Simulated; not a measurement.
Take GaAgS2 in the chalcopyrite structure (space group I-42d, No. 122; a = 5.651 Å, c = 10.499 Å) as the base. Axes: x, y, z lie along a, b, c of the conventional cell.

Structures relaxed with PBEsol, no SOC.

Base:

Simulated powder pattern, Cu Kα1, λ = 1.54056 Å (kinematic, ideal powder, no thermal factors, no anomalous dispersion; the 14 strongest lines at most, above 2 %, up to 2θ = 90°):

| 2θ (°) | I/Imax (%) | hkl |
|---|---|---|
| 28.04 | 100 | (112) |
| 31.64 | 14 | (200) |
| 34.13 | 5.5 | (004) |
| 36.54 | 3.3 | (211) |
| 45.35 | 20 | (220) |
| 47.22 | 36 | (204) |
| 54.17 | 29 | (312) |
| 57.44 | 12 | (116) |
| 57.96 | 5.2 | (224) |
| 66.08 | 5.9 | (400) |
| 73.25 | 5.6 | (332) |
| 76.06 | 10 | (316) |
| 85.15 | 12 | (424) |
| 89.21 | 5.6 | (228) |

Now apply this change: uniaxial strain ε_xx = −0.29 %, all other strain components held at zero; the atoms relax in the strained cell.

After the change:

Simulated powder pattern, Cu Kα1, λ = 1.54056 Å (kinematic, ideal powder, no thermal factors, no anomalous dispersion; the 14 strongest lines at most, above 2 %, up to 2θ = 90°):

```
2θ (°)  d (Å)  I/Imax (%)    hkl
------  -----  ----------  -----
28.07   3.177         100  (112)
31.64   2.826         6.9  (020)
31.73   2.817         6.9  (200)
34.13   2.625         5.5  (004)
45.42   1.995          20  (220)
47.22   1.923          18  (024)
47.29   1.920          18  (204)
54.19   1.691          15  (132)
54.31   1.688          15  (312)
57.46   1.602          12  (116)
73.37   1.289         5.6  (332)
85.20   1.138         5.8  (244)
85.34   1.136         5.8  (424)
89.26   1.096         5.6  (228)
```

The indices refer to the base's conventional cell; one index is shown for lines that coincide. The space group is now I2_12_12_1 (No. 24).

No phonon test of stability was made.
